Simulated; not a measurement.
Start from In2HgTe4 (space group I-4, No. 82; a = 6.2314 Å, c = 12.4046 Å). Axes: x, y, z lie along a, b, c of the conventional cell.

Structures relaxed with plane-wave PAW DFT at the PBEsol level (unnamed code 420 eV), spin-orbit coupling left out.

Base:

Simulated powder pattern, Mo Kα, λ = 0.71073 Å (kinematic, ideal powder, no thermal factors, no anomalous dispersion; the 14 strongest lines at most, above 2 %, up to 2θ = 40°):

```json
[
 {"2θ (°)": "11.36", "I/Imax (%)": "100", "hkl": "(112)"},
 {"2θ (°)": "11.84", "I/Imax (%)": "7.4", "hkl": "(103)"},
 {"2θ (°)": "14.67", "I/Imax (%)": "10", "hkl": "(202)"},
 {"2θ (°)": "15.02", "I/Imax (%)": "13", "hkl": "(211)"},
 {"2θ (°)": "16.11", "I/Imax (%)": "7.8", "hkl": "(114)"},
 {"2θ (°)": "18.56", "I/Imax (%)": "26", "hkl": "(220)"},
 {"2θ (°)": "18.61", "I/Imax (%)": "52", "hkl": "(204)"},
 {"2θ (°)": "21.81", "I/Imax (%)": "31", "hkl": "(312)"},
 {"2θ (°)": "21.89", "I/Imax (%)": "15", "hkl": "(116)"},
 {"2θ (°)": "26.37", "I/Imax (%)": "8.2", "hkl": "(400)"},
 {"2θ (°)": "28.85", "I/Imax (%)": "13", "hkl": "(136)"},
 {"2θ (°)": "32.47", "I/Imax (%)": "15", "hkl": "(244)"},
 {"2θ (°)": "32.55", "I/Imax (%)": "7.6", "hkl": "(228)"},
 {"2θ (°)": "35.92", "I/Imax (%)": "6.6", "hkl": "(2 0 10)"}
]
```

Now apply this change: the cell is stretched by 1.50 % along z with no lateral relaxation, atoms relaxed at fixed cell.

Predict the new powder pattern.


Simulated powder pattern, Mo Kα, λ = 0.71073 Å (kinematic, ideal powder, no thermal factors, no anomalous dispersion; the 14 strongest lines at most, above 2 %, up to 2θ = 40°):

```json
[
 {"2θ (°)": "11.30", "d (Å)": "3.610", "I/Imax (%)": "100", "hkl": "(112)"},
 {"2θ (°)": "11.72", "d (Å)": "3.481", "I/Imax (%)": "7.4", "hkl": "(103)"},
 {"2θ (°)": "14.62", "d (Å)": "2.792", "I/Imax (%)": "10.0", "hkl": "(202)"},
 {"2θ (°)": "15.01", "d (Å)": "2.721", "I/Imax (%)": "12", "hkl": "(211)"},
 {"2θ (°)": "15.95", "d (Å)": "2.561", "I/Imax (%)": "7.4", "hkl": "(114)"},
 {"2θ (°)": "18.47", "d (Å)": "2.214", "I/Imax (%)": "53", "hkl": "(204)"},
 {"2θ (°)": "18.56", "d (Å)": "2.203", "I/Imax (%)": "26", "hkl": "(220)"},
 {"2θ (°)": "21.62", "d (Å)": "1.895", "I/Imax (%)": "16", "hkl": "(116)"},
 {"2θ (°)": "21.78", "d (Å)": "1.881", "I/Imax (%)": "31", "hkl": "(312)"},
 {"2θ (°)": "26.37", "d (Å)": "1.558", "I/Imax (%)": "8.3", "hkl": "(400)"},
 {"2θ (°)": "28.65", "d (Å)": "1.436", "I/Imax (%)": "13", "hkl": "(136)"},
 {"2θ (°)": "28.77", "d (Å)": "1.430", "I/Imax (%)": "6.6", "hkl": "(332)"},
 {"2θ (°)": "32.22", "d (Å)": "1.281", "I/Imax (%)": "8.1", "hkl": "(228)"},
 {"2θ (°)": "32.39", "d (Å)": "1.274", "I/Imax (%)": "16", "hkl": "(244)"}
]
```

The indices refer to the base's conventional cell; one index is shown for lines that coincide.

The cells carry an imposed strain or load. Whether these cells are dynamically stable was not tested.
